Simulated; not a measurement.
Results of PBEsol+SOC (plane waves, PAW) for HfO2 (Pbca, No. 61, 24 atoms in the cell; start mp-1858; a measured phase of this formula has another space group).

Numerical settings: plane-wave cutoff 600 eV, 8×4×8 k mesh (along the axes of the cell as run), Fermi–Dirac smearing 0.01 eV, PAW data made under PBE.

Cell (relaxed with PBEsol):

```yaml
crystal:
  lattice:
    - [5.04635, 0.00000, 0.00000]
    - [0.00000, 9.98258, 0.00000]
    - [0.00000, 0.00000, 5.21847]
  atoms:
    - { symbol: Hf, position: [0.75423, 0.11529, 0.46429] }
    - { symbol: Hf, position: [0.24577, 0.88471, 0.53571] }
    - { symbol: Hf, position: [0.74577, 0.88471, 0.96429] }
    - { symbol: Hf, position: [0.25423, 0.11529, 0.03571] }
    - { symbol: Hf, position: [0.25423, 0.38471, 0.53571] }
    - { symbol: Hf, position: [0.74577, 0.61529, 0.46429] }
    - { symbol: Hf, position: [0.24577, 0.61529, 0.03571] }
    - { symbol: Hf, position: [0.75423, 0.38471, 0.96429] }
    - { symbol: O, position: [0.99747, 0.47678, 0.26158] }
    - { symbol: O, position: [0.00253, 0.52322, 0.73842] }
    - { symbol: O, position: [0.50253, 0.52322, 0.76158] }
    - { symbol: O, position: [0.49747, 0.47678, 0.23842] }
    - { symbol: O, position: [0.49747, 0.02322, 0.73842] }
    - { symbol: O, position: [0.50253, 0.97678, 0.26158] }
    - { symbol: O, position: [0.00253, 0.97678, 0.23842] }
    - { symbol: O, position: [0.99747, 0.02322, 0.76158] }
    - { symbol: O, position: [0.62776, 0.29034, 0.62494] }
    - { symbol: O, position: [0.37224, 0.70966, 0.37506] }
    - { symbol: O, position: [0.87224, 0.70966, 0.12494] }
    - { symbol: O, position: [0.12776, 0.29034, 0.87506] }
    - { symbol: O, position: [0.12776, 0.20966, 0.37506] }
    - { symbol: O, position: [0.87224, 0.79034, 0.62494] }
    - { symbol: O, position: [0.37224, 0.79034, 0.87506] }
    - { symbol: O, position: [0.62776, 0.20966, 0.12494] }
```

Problem. Give the computed band gap, smallest direct gap on the k points sampled and direct gap at Γ.

Solution. 
* **band gap**: 4.22 eV (indirect)
* **smallest direct gap on the k points sampled**: 4.36 eV
* **direct gap at Γ**: 4.48 eV

Note: cell and atoms aren't relaxed at this level (pressure -0.3 GPa).

Computed values are for the static lattice.

Cost on a shared machine: around 5 core-hours (rough).

A start named mp-… is a Materials Project structure, which need not be a measured phase.
